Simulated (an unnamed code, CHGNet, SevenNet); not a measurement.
**HfO2 (model structure, started from the tetragonal ZrO2 type, P4₂/nmc, No. 137, 6 atoms in the cell; like a known high-temperature phase): properties by level of theory**

```
level (code)     equilibrium lattice constant a (Å)  lattice parameter c (Å)
---------------  ----------------------------------  -----------------------
CHGNet 0.3.0                                  3.593                    5.268
SevenNet-0                                    3.592                    5.243
PBEsol (unnamed code)                               3.567                    5.166
```

The unnamed code's density-functional and Hartree–Fock values are scalar-relativistic unless marked +SOC, with PAW data made under PBE.

A model structure was made by putting elements into a prototype or built by hand; it is no filed structure, need not be a known phase, and can be a saddle point held by its symmetry.

The unnamed code is an electronic-structure program.
